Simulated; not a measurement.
We look at the formation energy of the neutral 2 As_Si in Si (diamond, Fd-3m). Reaction: 46 Si (diamond) + 2 As (R-3m) → cell A.

Cell A: a supercell of 48 sites of Si (diamond, Fd-3m) with two times As on a Si site (4 Si at 2.41 Å); the closest two of these centres are 3.8 Å apart, and together they fill a whole (001) atomic layer, so this is a sheet of As in Si and not a pair of isolated dopants; spin state with PBE: run without spin, k-point mesh 4×4×1.
```yaml
crystal:
  lattice:
    - [5.42144, 0.00000, 0.00000]
    - [0.00000, 5.42144, 0.00000]
    - [0.00000, 0.00000, 32.52866]
  atoms:
    - { symbol: Si, position: [0.00000, 0.00000, 0.00000] }
    - { symbol: Si, position: [0.25000, 0.25000, 0.04156] }
    - { symbol: Si, position: [0.00000, 0.50000, 0.08311] }
    - { symbol: Si, position: [0.25000, 0.75000, 0.12467] }
    - { symbol: Si, position: [0.50000, 0.00000, 0.08311] }
    - { symbol: Si, position: [0.75000, 0.25000, 0.12467] }
    - { symbol: Si, position: [0.50000, 0.50000, 0.00000] }
    - { symbol: Si, position: [0.75000, 0.75000, 0.04156] }
    - { symbol: Si, position: [0.00000, 0.00000, 0.16624] }
    - { symbol: Si, position: [0.25000, 0.25000, 0.20777] }
    - { symbol: Si, position: [0.00000, 0.50000, 0.24930] }
    - { symbol: Si, position: [0.25000, 0.75000, 0.29081] }
    - { symbol: Si, position: [0.50000, 0.00000, 0.24930] }
    - { symbol: Si, position: [0.75000, 0.25000, 0.29081] }
    - { symbol: Si, position: [0.50000, 0.50000, 0.16624] }
    - { symbol: Si, position: [0.75000, 0.75000, 0.20777] }
    - { symbol: Si, position: [0.00000, 0.00000, 0.33228] }
    - { symbol: Si, position: [0.25000, 0.25000, 0.37382] }
    - { symbol: Si, position: [0.00000, 0.50000, 0.41508] }
    - { symbol: Si, position: [0.25000, 0.75000, 0.45501] }
    - { symbol: Si, position: [0.50000, 0.00000, 0.41508] }
    - { symbol: Si, position: [0.75000, 0.25000, 0.45501] }
    - { symbol: Si, position: [0.50000, 0.50000, 0.33228] }
    - { symbol: Si, position: [0.75000, 0.75000, 0.37382] }
    - { symbol: As, position: [0.00000, 0.00000, 0.50000] }
    - { symbol: Si, position: [0.25000, 0.25000, 0.54499] }
    - { symbol: Si, position: [0.00000, 0.50000, 0.58492] }
    - { symbol: Si, position: [0.25000, 0.75000, 0.62618] }
    - { symbol: Si, position: [0.50000, 0.00000, 0.58492] }
    - { symbol: Si, position: [0.75000, 0.25000, 0.62618] }
    - { symbol: As, position: [0.50000, 0.50000, 0.50000] }
    - { symbol: Si, position: [0.75000, 0.75000, 0.54499] }
    - { symbol: Si, position: [0.00000, 0.00000, 0.66772] }
    - { symbol: Si, position: [0.25000, 0.25000, 0.70919] }
    - { symbol: Si, position: [0.00000, 0.50000, 0.75070] }
    - { symbol: Si, position: [0.25000, 0.75000, 0.79223] }
    - { symbol: Si, position: [0.50000, 0.00000, 0.75070] }
    - { symbol: Si, position: [0.75000, 0.25000, 0.79223] }
    - { symbol: Si, position: [0.50000, 0.50000, 0.66772] }
    - { symbol: Si, position: [0.75000, 0.75000, 0.70919] }
    - { symbol: Si, position: [0.00000, 0.00000, 0.83376] }
    - { symbol: Si, position: [0.25000, 0.25000, 0.87533] }
    - { symbol: Si, position: [0.00000, 0.50000, 0.91689] }
    - { symbol: Si, position: [0.25000, 0.75000, 0.95844] }
    - { symbol: Si, position: [0.50000, 0.00000, 0.91689] }
    - { symbol: Si, position: [0.75000, 0.25000, 0.95844] }
    - { symbol: Si, position: [0.50000, 0.50000, 0.83376] }
    - { symbol: Si, position: [0.75000, 0.75000, 0.87533] }
```

Reference: Si (diamond, Fd-3m), 48 atoms in the cell, the relaxed perfect crystal repeated, atoms not moved again, k-point mesh 4×4×1 on the run's own vectors.

Reference: As (R-3m), 2 atoms in the cell, k-point mesh 12×12×12 on the run's own vectors. Conventional cell: a = 3.784 Å, b = 3.784 Å, c = 10.104 Å, α = 90.00°, β = 90.00°, γ = 120.00°.

All numbers come from an electronic-structure code, plane waves with PAW, the program's default PAW set, cutoff 420 eV, 500 eV for r2SCAN. The structures are at rest with PBE+D3(BJ), within the held lattices; other levels are single points on them. Neutral cells; Fermi-Dirac smearing of at most 0.05 eV in the solids, energies taken to zero width. The lattices are those relaxed with PBE+D3(BJ), so at other levels the solids can be strained, which adds to the spread. Larger cells are relaxed from a start prepared with the learned potential CHGNet, on a coarser mesh till forces fall under 0.03 eV/Å, which some starts already meet. A dispersion term (D3(BJ), or D4 for r2SCAN) was computed beside these levels and is taken off wherever the name lacks it. The PAW files were made for PBE and serve at the other functionals too. Space groups of crystals are read within 0.01 Å. Nuclei at rest; no vibrational terms. No structure search was made; lower ones may exist. Values are for these cell sizes. Cell A is metallic: each As brings one electron more than Si, and the layer's smallest repeat holds one As. Mesh and cell size may move defect energies by 0.1 eV or more.

**Question.** What value does r2SCAN give?

**Answer.** 1.31 eV, for 46 Si (diamond) + 2 As (R-3m) → cell A.

**Question.** What do the other levels give, and how wide is the spread?

**Answer.** 
```json
[
 {"Method": "PBE", "value (eV)": "1.28", "less r2SCAN": "-0.03"},
 {"Method": "PBE+D3(BJ)", "value (eV)": "1.27", "less r2SCAN": "-0.04"}
]
```

The levels shown span 0.04 eV, from PBE+D3(BJ) (1.27) to r2SCAN (1.31).
